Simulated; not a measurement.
Consider W in the bcc (W type) structure (space group Im-3m, No. 229; relaxed with 0.1 eV smearing).

```xyz
1
Lattice="-1.5844 1.5844 1.5844 1.5844 -1.5844 1.5844 1.5844 1.5844 -1.5844" Properties=species:S:1:pos:R:3 pbc="T T T"
W      0.0000     0.0000     0.0000
```

Cartesian axes are those of the cell as printed.

Level of theory: r2SCAN (plane waves to 500 eV, PAW, no SOC).

Base values:

- Shortest interatomic distance = 5.186 bohr
- Pressure = 0.0 GPa

It is then changed as follows: the cell is compressed by 1.00 % along z with no lateral relaxation, atoms relaxed at fixed cell.

Q: What does the calculation give for the energy relative to the base after the change?

A: The energy grows by 2.8 meV/atom.

Q: How does this affect the pressure?

A: The pressure (mean of the normal stresses, compression positive) goes from zero to 3.3 GPa.

The cells carry an imposed strain or load. Whether these cells are dynamically stable was not tested. All final runs are without spin polarisation.

The program is a quantum-chemistry and plane-wave code.
